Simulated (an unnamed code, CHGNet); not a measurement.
## LaBr3 (P6₃/m, No. 176): properties by level of theory

| level (code) | equilibrium lattice constant a (Å) | c axis length (Å) |
|---|---|---|
| CHGNet-r²SCAN | 8.107 | 4.500 |
| PBE+SOC (unnamed code) | 8.146 | 4.503 |
| PBEsol+SOC (unnamed code) | 7.925 | 4.451 |
| PBE-D3(BJ) (unnamed code) | 7.937 | 4.492 |
| r²SCAN (unnamed code) | 8.073 | 4.514 |

The unnamed code's density-functional and Hartree–Fock values are scalar-relativistic unless marked +SOC, with PAW data made under PBE.

Computed values are for the static lattice.

The unnamed code is a first-principles code.
